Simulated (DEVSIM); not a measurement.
Structure: abrupt In0.49Ga0.51P p-n junction, at 250 K.

| layer (left to right) | material | thickness (μm) | Nd (cm⁻³) | Na (cm⁻³) | τn (s) | τp (s) |
|---|---|---|---|---|---|---|
| 1 | In0.49Ga0.51P | 27.0 | - | 9.5e16 | 8.8e-8 | 8.8e-8 |
| 2 | In0.49Ga0.51P | 57.0 | 5.4e15 | - | 8.8e-8 | 8.8e-8 |

Left contact: ohmic. Right contact: ohmic. Voltage is applied to the left contact. Recombination: SRH at mid-gap, Auger. Mobility is constant in doping. Where it depends on doping, it is μmin + (μ − μmin)/(1 + (N/Nref)^α).

The device is made up for the run: typed textbook-type constants, with dimensions and the other settings drawn at random. Values at 300 K; Nc and Nv go as T^1.5, mobilities as T to minus their exponent, the gap by Varshni's rule with the affinity fixed. The table also holds parameters that only a changed run uses.

| parameter | In0.49Ga0.51P |
|---|---|
| gap (eV) | 1.89 |
| affinity (eV) | 4 |
| permittivity | 11.8 |
| Nc (cm⁻³) | 9e17 |
| Nv (cm⁻³) | 1.3e19 |
| μn (cm²/Vs) | 1500 |
| μp (cm²/Vs) | 80 |
| μn,min | 400 |
| μp,min | 15 |
| Nref,n | 2e16 |
| Nref,p | 1.5e17 |
| αn | 0.7 |
| αp | 0.8 |
| T exponent of μn | 1.66 |
| T exponent of μp | 2 |
| Cn (cm⁶/s) | 3e-30 |
| Cp (cm⁶/s) | 3e-30 |
| Varshni α (eV/K) | 0.0005 |
| Varshni β (K) | 250 |

Model (solved in DEVSIM): 1D drift-diffusion, Boltzmann statistics, complete ionisation; no tunnelling, impact ionisation, image-force lowering or self-heating.

Base results: largest field in the device at zero bias (V/cm) 51000; dark forward voltage at 100 A/cm² (V) 2.010; potential step across the device at zero bias (V) 1.705; dark forward voltage at 1 A/cm² (V) 1.613.

Question: What follows from this one change: thickness of layer 1 27 → 9.4 μm?

Answer: largest field in the device at zero bias little changed (51000 V/cm); dark forward voltage at 100 A/cm² 2.010 → 1.964 V; potential step across the device at zero bias little changed (1.705 V); dark forward voltage at 1 A/cm² 1.613 → 1.607 V.

Question: What follows from this one change: doping Nd of layer 2 5.4e+15 → 5.4e+16 cm^-3?

Answer: largest field in the device at zero bias 51000 → 130000 V/cm; dark forward voltage at 100 A/cm² 2.010 → 1.807 V; potential step across the device at zero bias 1.705 → 1.755 V; dark forward voltage at 1 A/cm² 1.613 → 1.633 V.

Question: What follows from this one change: doping Na of layer 1 9.5e+16 → 2.8e+15 cm^-3?

Answer: largest field in the device at zero bias 51000 → 30000 V/cm; dark forward voltage at 100 A/cm² 2.010 → 2.241 V; potential step across the device at zero bias 1.705 → 1.629 V; dark forward voltage at 1 A/cm² 1.613 → 1.582 V.

Question: What follows from this one change: doping-dependent mobility in place of the constant one?

Answer: largest field in the device at zero bias little changed (51000 V/cm); dark forward voltage at 100 A/cm² 2.010 → 2.129 V; potential step across the device at zero bias little changed (1.705 V); dark forward voltage at 1 A/cm² 1.613 → 1.619 V.
